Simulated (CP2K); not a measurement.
Band structure of a (001) slab of Pd (cut from a parent of space group no. 225; 4 atoms in the cell).

```yaml
crystal:
  lattice:
    - [2.71483, 0.00000, 0.00000]
    - [-2.71483, 2.71483, 0.00000]
    - [0.00000, 0.00000, 21.87600]
  atoms:
    - { symbol: Pd, position: [0.00000, 0.00000, 0.45523] }
    - { symbol: Pd, position: [0.00000, 0.50000, 0.36570] }
    - { symbol: Pd, position: [0.00000, 0.00000, 0.63430] }
    - { symbol: Pd, position: [0.00000, 0.50000, 0.54477] }
```

Computed with PBE, GPW, DZVP-MOLOPT-SR-GTH basis, GTH-PBE potentials (GTH_POTENTIALS) (CP2K 2026.2).

Settings: CUTOFF = 500 Ry; REL_CUTOFF = 50 Ry; SMEAR/METHOD = FERMI_DIRAC; ELECTRONIC_TEMPERATURE = 580.23 K; KPOINTS/SCHEME = MONKHORST-PACK 11 11 1; XC_FUNCTIONAL = PBE; Pd/BASIS_SET = DZVP-MOLOPT-SR-GTH; Pd/POTENTIAL = GTH-PBE-q18; METHOD = GPW; EPS_DEFAULT = 1e-11; EXTRAPOLATION = USE_GUESS; NGRIDS = 5; SCF_GUESS = ATOMIC; EPS_SCF = 1e-06.

The starting cell comes from a database of computed structures (which also holds hypothetical and non-ambient phases and stackings), without a prior relaxation at this level. The slab is cut from that crystal, and its faces are unrelaxed. Its lattice was rescaled in the plane by a random factor within 2.5 % of one. Spin polarisation is off. Values carry the incompleteness of an atom-centred basis.

Levels in eV from the Fermi level, bands 33 to 38:
| point | 33 | 34 | 35 | 36 | 37 | 38 |
|---|---|---|---|---|---|---|
| M | 0.38 | 0.38 | 0.73 | 0.73 | 4.64 | 4.64 |
| Γ | -0.57 | -0.55 | -0.55 | -0.13 | 0.01 | 0.13 |
| X | -0.51 | -0.51 | -0.14 | -0.14 | 1.83 | 1.83 |

Bands cross the Fermi level along this path, so the cell is metallic at this level.

Higher empty bands are left out: an atom-centred basis made for the valence describes them poorly.
